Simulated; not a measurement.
A set of cells, compared by their density of states at the Fermi level.

Cell A: Ga (Cmce), 4 atoms in the cell, k-point mesh 16×16×14 on the run's own vectors.
```yaml
crystal:
  lattice:
    - [2.24078, -3.79384, 0.00000]
    - [2.24078, 3.79384, 0.00000]
    - [0.00000, 0.00000, 4.51940]
  atoms:
    - { symbol: Ga, position: [0.34401, 0.65599, 0.41483] }
    - { symbol: Ga, position: [0.84401, 0.15599, 0.08517] }
    - { symbol: Ga, position: [0.65599, 0.34401, 0.58517] }
    - { symbol: Ga, position: [0.15599, 0.84401, 0.91483] }
```

Cell B: Ga (Cmcm), 2 atoms in the cell; this is a cell whose start was taken from, or built on, an entry of a structure database, and that this text hasn't matched to a measured one, k-point mesh 22×18×22 on the run's own vectors.
```
CELL_PARAMETERS angstrom
     -2.72887     0.00000    -0.04688
     -0.05943     0.00000     3.34749
     -1.36444     3.97723    -0.02344
ATOMIC_POSITIONS crystal
  Ga 0.86646 0.25000 0.26707
  Ga 0.13354 0.75000 0.73293
```

Cell C: Ga (Cmcm), 20 atoms in the cell; this is a cell whose start was taken from, or built on, an entry of a structure database, and that this text hasn't matched to a measured one, k-point mesh 9×6×6 on the run's own vectors.
```
CELL_PARAMETERS angstrom
      0.00000     0.00000     5.09305
      5.26991    -6.80566     0.00000
      5.26991     6.80566     0.00000
ATOMIC_POSITIONS crystal
  Ga 0.75000 0.01389 0.98611
  Ga 0.25000 0.98611 0.01389
  Ga 0.75000 0.21957 0.32475
  Ga 0.25000 0.78043 0.67525
  Ga 0.25000 0.32475 0.21957
  Ga 0.75000 0.67525 0.78043
  Ga 0.50015 0.60455 0.39545
  Ga 0.00015 0.39545 0.60455
  Ga 0.49985 0.39545 0.60455
  Ga 0.99985 0.60455 0.39545
  Ga 0.75000 0.91548 0.33718
  Ga 0.25000 0.08452 0.66282
  Ga 0.25000 0.33718 0.91548
  Ga 0.75000 0.66282 0.08452
  Ga 0.75000 0.91078 0.63604
  Ga 0.25000 0.08922 0.36396
  Ga 0.25000 0.63604 0.91078
  Ga 0.75000 0.36396 0.08922
  Ga 0.75000 0.21629 0.78371
  Ga 0.25000 0.78371 0.21629
```

Plane-wave PAW calculations with the program, its default PAW set, cutoff 500 eV. The structures are at rest with r2SCAN. Neutral cells; Fermi-Dirac smearing of at most 0.10 eV in the solids, energies taken to zero width. Larger cells are relaxed on a coarser mesh till forces fall under 0.03 eV/Å, which some starts already meet. The structures are the rest points that the relaxations reached, not proven lowest. The runs are scalar-relativistic, without spin-orbit coupling. A dispersion term ran beside these levels; it doesn't touch the electrons. Both spins, broadened by a Gaussian of 0.2 eV on the run's mesh.

Task: What does r2SCAN give for the density of states at the Fermi level of each cell (states/eV per atom)?

Result: 
```tsv
cell	r2SCAN
A	0.18
B	0.31
C	0.34
```

With r2SCAN the value is lowest for A and highest for C.
